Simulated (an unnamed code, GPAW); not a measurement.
A GPAW input for a self-consistent single point of Ti3Os (Fm-3m, 4 atoms in the cell) (DFT PBEsol, plane waves, GPAW PAW datasets PBEsol (made by gpaw-setup)):

```python
from ase import Atoms
from ase.units import GPa
from gpaw import GPAW

atoms = Atoms(['Ti', 'Ti', 'Ti', 'Os'],
              cell=[[0.000000, 3.158970, 3.158970],
                    [3.158970, 0.000000, 3.158970],
                    [3.158970, 3.158970, 0.000000]],
              scaled_positions=[[0.250000, 0.250000, 0.250000],
                                [0.750000, 0.750000, 0.750000],
                                [0.500000, 0.500000, 0.500000],
                                [0.000000, 0.000000, 0.000000]],
              pbc=True)

atoms.set_initial_magnetic_moments([1.0, 1.0, 1.0, 1.0])

calc = GPAW(spinpol=True,
            mode={'name': 'pw', 'ecut': 800},
            xc='PBEsol',
            kpts={'size': (8, 8, 8), 'gamma': True},
            occupations={'name': 'methfessel-paxton', 'width': 0.272, 'order': 0},
            nbands=-10,
            symmetry={'symmorphic': False, 'tolerance': 0.0005},
            maxiter=100,
            txt='-')

atoms.calc = calc

energy = atoms.get_potential_energy()
print('Energy (eV):', round(energy, 6))
forces = atoms.get_forces()
print('Forces (eV/Ang):')
print(forces.round(5))
stress = atoms.get_stress()
print('Stress (GPa, Voigt):', (stress / GPa).round(4))
```

Problem. Give the unnamed-code input for the same structure, mesh, smearing and functional.

Solution. This is the input that was run; spellings and numerical settings could be chosen otherwise.

Unnamed-code input:
```yaml
# Ti3Os
crystal:
  lattice:
    - [0.000000, 3.158970, 3.158970]
    - [3.158970, 0.000000, 3.158970]
    - [3.158970, 3.158970, 0.000000]
  atoms:
    - { symbol: Ti, position: [0.250000, 0.250000, 0.250000], spin: 1.0 }
    - { symbol: Ti, position: [0.750000, 0.750000, 0.750000], spin: 1.0 }
    - { symbol: Ti, position: [0.500000, 0.500000, 0.500000], spin: 1.0 }
    - { symbol: Os, position: [0.000000, 0.000000, 0.000000], spin: 1.0 }
kpoints:
  mp_grid: { grid: [8, 8, 8] }
hamiltonian:
  xc: pbesol
  pseudopotentials: { paw: { folder: ./paw }, kind: paw }
magnetization:
  spin_polarized: true
scf:
  occupations: { method: gaussian, width: 0.272 }
output:
  forces: true
  eigenvalues: true
  stress: true
```

Basis, cutoffs, solver keys and any potentials are the target program's own. This input uses DFT, PBEsol, plane waves, PAW files made with PBE. Both were run: pressure -6.84 GPa in GPAW and -7.09 in the unnamed code; size of the net moment 0.25 μB/atom in GPAW and 0.25 in the unnamed code. The unnamed code's pressure is the one without its finite-basis correction.

On the unnamed code: the starting cell comes from a database of computed structures (which also holds hypothetical and non-ambient phases and stackings), without a prior relaxation at this level. All moments were started parallel; the small one on Os ended antiparallel to those on Ti. With a pressure of about -7 GPa the cell is away from its equilibrium volume at this level.

On GPAW: the starting cell comes from a database of computed structures (which also holds hypothetical and non-ambient phases and stackings), without a prior relaxation at this level. All moments were started parallel; the small one on Os ended antiparallel to those on Ti. With a pressure of about -7 GPa the cell is away from its equilibrium volume at this level.
